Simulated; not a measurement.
Starting structure for the (111) surface of germanium, CH3 on every top atom (bottom of the slab: 1 H on 1 bottom site).

```xyz
13
Lattice="4.0729 0.0000 0.0000 -2.0365 3.5273 0.0000 0.0000 0.0000 31.0000" Properties=species:S:1:pos:R:3 pbc="T T T"
Ge     0.0000     0.0000     9.7160
Ge     0.0000     2.3515    10.5474
Ge     0.0000     2.3515    13.0415
Ge     2.0365     1.1758    13.8729
Ge     2.0365     1.1758    16.3671
Ge     0.0000     0.0000    17.1985
Ge     0.0000     0.0000    19.6926
Ge     0.0000     2.3515    20.5240
H      0.0000     0.0000     8.1460
C      0.0000     2.3515    22.4840
H      1.0300     2.3515    22.8540
H     -0.5150     3.2435    22.8540
H     -0.5150     1.4595    22.8540
```

The numbers are results of PBE (plane waves to 420 eV, PAW), not measurements.

Slab: 13 atoms, 14.7 Å thick at the start with caps and adatoms; k 8x8x1, smearing 0.025 eV, dipole-corrected; 2 atoms held, the rest relaxed; held to the start's symmetry, so lower structures may exist; no spin, no spin-orbit, no U. Held atoms (counted from 1): 1, 2.

Q: Which atoms move most when this structure relaxes, how far, and what energy is gained?

A: the energy falls by 0.028 eV. It is one candidate, not shown to be the stable structure of the face. Moves over a fifth of the largest (Å, atoms counted from 1):

```csv
atom,Δx,Δy,Δz
H11,-0.02,-0.20,-0.01
H12,0.19,0.08,-0.01
H13,-0.17,0.12,-0.01
Ge8,0.00,0.00,-0.06
Ge7,0.00,0.00,-0.04
```

Path of the relaxation:

| step | E − E_final (eV) | largest force component (eV/Å) |
|---|---|---|
| 1 | 0.028 | 0.786 |
| 2 | 0.014 | 0.616 |
| 3 | 0.000 | 0.133 |
| 4 | 0.000 | 0.041 |
| 5 | 0.000 | 0.005 |
